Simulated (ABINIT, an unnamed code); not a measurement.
An unnamed-code input for a self-consistent single point of Sr3SbN (Pm-3m, 5 atoms in the cell) (DFT, PBEsol, plane waves, PAW files made with PBE):

Unnamed-code input:
```yaml
crystal:
  lattice:
    - [5.091071, 0.000000, 0.000000]
    - [0.000000, 5.091071, 0.000000]
    - [0.000000, 0.000000, 5.091071]
  atoms:
    - { symbol: Sr, position: [0.000000, 0.500000, 0.500000] }
    - { symbol: Sr, position: [0.500000, 0.000000, 0.500000] }
    - { symbol: Sr, position: [0.500000, 0.500000, 0.000000] }
    - { symbol: Sb, position: [0.000000, 0.000000, 0.000000] }
    - { symbol: N, position: [0.500000, 0.500000, 0.500000] }
kpoints:
  mp_grid: { grid: [5, 5, 5] }
hamiltonian:
  xc: pbesol
  pseudopotentials: { paw: { folder: ./paw }, kind: paw }
scf:
  occupations: { method: fermi_dirac, width: 0.02 }
output:
  forces: true
  eigenvalues: true
  stress: true
```

Give the ABINIT input for the same structure, mesh, smearing and functional.

This is the input that was run; spellings and numerical settings could be chosen otherwise.

```
# Sr3SbN, PseudoDojo nc-sr-04 PBEsol standard
pp_dirpath "./"
pseudos "Sr.upf, Sb.upf, N.upf"
acell 3*1.0 Angstrom
rprim
         5.0910710000    0.0000000000    0.0000000000
         0.0000000000    5.0910710000    0.0000000000
         0.0000000000    0.0000000000    5.0910710000
natom 5
ntypat 3
znucl 38 51 7
typat 1 1 1 2 3
xcart
         0.0000000000    2.5455355000    2.5455355000
         2.5455355000    0.0000000000    2.5455355000
         2.5455355000    2.5455355000    0.0000000000
         0.0000000000    0.0000000000    0.0000000000
         2.5455355000    2.5455355000    2.5455355000
      Angstrom
ecut 42
ixc -116133
occopt 3
tsmear 0.00073499
nband 33
kptopt 1
ngkpt 5 5 5
nshiftk 1
shiftk 0 0 0
nstep 100
toldfe 1.0e-09
prtwf 0
prtden 0
enunit 1
```

Basis, cutoffs, solver keys and any potentials are the target program's own. This input uses DFT, PBEsol, plane waves, norm-conserving pseudopotentials (PseudoDojo nc-sr-04 PBEsol standard). Both were run: pressure 1.23 GPa in the unnamed code and 1.24 in ABINIT; gap on the mesh 0.126 eV in the unnamed code and 0.129 in ABINIT. The unnamed code's pressure is the one without its finite-basis correction.

On ABINIT: the starting cell comes from a database of computed structures (which also holds hypothetical and non-ambient phases and stackings), without a prior relaxation at this level. For this run, on top of that: lattice scaled by 0.98. Spin-orbit coupling is off.

On the unnamed code: the starting cell comes from a database of computed structures (which also holds hypothetical and non-ambient phases and stackings), without a prior relaxation at this level. For this run, on top of that: lattice scaled by 0.98. Spin-orbit coupling is off.
